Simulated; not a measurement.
A structure of Al-slab on cBN(111), H below, bare-slab (a run towards one local minimum of the spacing) (layers strained to one cell) off equilibrium:

```yaml
crystal:
  lattice:
    - [5.09345, 0.00000, 0.00000]
    - [-2.54673, 4.41106, 0.00000]
    - [0.00000, 0.00000, 32.99100]
  atoms:
    - { symbol: N, position: [0.16667, 0.33333, 0.30463] }
    - { symbol: N, position: [0.16667, 0.83333, 0.30463] }
    - { symbol: N, position: [0.66667, 0.33333, 0.30463] }
    - { symbol: N, position: [0.66667, 0.83333, 0.30463] }
    - { symbol: B, position: [0.33333, 0.16667, 0.32068] }
    - { symbol: B, position: [0.33333, 0.66667, 0.32068] }
    - { symbol: B, position: [0.83333, 0.16667, 0.32068] }
    - { symbol: B, position: [0.83333, 0.66667, 0.32068] }
    - { symbol: N, position: [0.33333, 0.16667, 0.36827] }
    - { symbol: N, position: [0.33333, 0.66667, 0.36827] }
    - { symbol: N, position: [0.83333, 0.16667, 0.36827] }
    - { symbol: N, position: [0.83333, 0.66667, 0.36827] }
    - { symbol: B, position: [0.00000, 0.00000, 0.38431] }
    - { symbol: B, position: [0.00000, 0.50000, 0.38431] }
    - { symbol: B, position: [0.50000, 0.00000, 0.38431] }
    - { symbol: B, position: [0.50000, 0.50000, 0.38431] }
    - { symbol: N, position: [0.00000, 0.00000, 0.43190] }
    - { symbol: N, position: [0.00000, 0.50000, 0.43190] }
    - { symbol: N, position: [0.50000, 0.00000, 0.43190] }
    - { symbol: N, position: [0.50000, 0.50000, 0.43190] }
    - { symbol: B, position: [0.16667, 0.33333, 0.44795] }
    - { symbol: B, position: [0.16667, 0.83333, 0.44795] }
    - { symbol: B, position: [0.66667, 0.33333, 0.44795] }
    - { symbol: B, position: [0.66667, 0.83333, 0.44795] }
    - { symbol: H, position: [0.16667, 0.33333, 0.27280] }
    - { symbol: H, position: [0.16667, 0.83333, 0.27280] }
    - { symbol: H, position: [0.66667, 0.33333, 0.27280] }
    - { symbol: H, position: [0.66667, 0.83333, 0.27280] }
    - { symbol: Al, position: [0.00000, 0.00000, 0.51615] }
    - { symbol: Al, position: [0.33333, 0.66667, 0.51615] }
    - { symbol: Al, position: [0.66667, 0.33333, 0.51615] }
    - { symbol: Al, position: [0.66667, 0.66667, 0.58650] }
    - { symbol: Al, position: [0.00000, 0.33333, 0.58650] }
    - { symbol: Al, position: [0.33333, 0.00000, 0.58650] }
    - { symbol: Al, position: [0.66667, 0.00000, 0.65685] }
    - { symbol: Al, position: [0.00000, 0.66667, 0.65685] }
    - { symbol: Al, position: [0.33333, 0.33333, 0.65685] }
    - { symbol: Al, position: [0.00000, 0.00000, 0.72721] }
    - { symbol: Al, position: [0.33333, 0.66667, 0.72721] }
    - { symbol: Al, position: [0.66667, 0.33333, 0.72721] }
```

Level of theory: PBE+D3(BJ) (plane waves to 420 eV, PAW). No spin–orbit coupling. Its k-point mesh 8×8×1, Fermi–Dirac width 0.05 eV. A dipole correction is on.

Q: What forces act on the atoms (eV/Å, in the order given)?

A: 
```
atom      Fx      Fy      Fz
----  ------  ------  ------
N1     0.000  -0.001   0.382
N2    -0.001   0.000   0.382
N3     0.000   0.000   0.395
N4     0.000   0.000   0.382
B5    -0.008  -0.004   0.081
B6     0.000   0.000   0.100
B7     0.007  -0.005   0.081
B8     0.001   0.009   0.081
N9    -0.015  -0.009  -0.835
N10    0.000   0.000  -0.935
N11    0.015  -0.009  -0.835
N12    0.000   0.018  -0.835
B13    0.000   0.000   0.517
B14    0.033   0.018   0.743
B15   -0.001  -0.038   0.743
B16   -0.032   0.020   0.743
N17    0.000   0.000   0.083
N18    0.038   0.024   0.003
N19    0.002  -0.045   0.003
N20   -0.040   0.021   0.003
B21    0.044   0.300   0.058
B22    0.238  -0.188   0.058
B23    0.000   0.000   0.260
B24   -0.281  -0.112   0.058
H25    0.000  -0.001   0.189
H26   -0.001   0.001   0.189
H27    0.000   0.000   0.185
H28    0.001   0.000   0.189
Al29   0.000   0.000  -0.747
Al30   0.000   0.000  -0.609
Al31   0.000   0.000   0.206
Al32   0.007  -0.125  -0.126
Al33  -0.112   0.056  -0.126
Al34   0.105   0.069  -0.126
Al35   0.006  -0.006  -0.181
Al36   0.002   0.008  -0.181
Al37  -0.008  -0.003  -0.181
Al38   0.000   0.000  -0.133
Al39   0.000   0.000  -0.126
Al40   0.000   0.000  -0.135
```
